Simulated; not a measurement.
Given:

```yaml
crystal:
  lattice:
    - [0.01883, 3.30333, 3.30333]
    - [3.30333, 0.01883, 3.30333]
    - [3.32216, 3.32216, 0.00000]
  atoms:
    - { symbol: Sr, position: [0.00000, 0.00000, 0.00000] }
    - { symbol: Te, position: [0.50000, 0.50000, 0.50000] }
```

No spin polarisation.

Level of theory: PBEsol (PAW; 420 eV plane waves; no spin-orbit coupling). Γ-centred 9×9×9 mesh, Fermi–Dirac width 0.05 eV.

What band gap does the calculation give?

1.54 eV.

Predict the pressure (mean of the normal stresses, compression positive).

0.00 GPa.

Spin-orbit coupling, missing from the scalar runs, can matter with Te. The cells carry an imposed strain or load. Whether these cells are dynamically stable was not tested. The cell was made from SrTe in the rock salt structure (space group Fm-3m, No. 225) by this change: tensor shear ε_xy = +0.57 %.
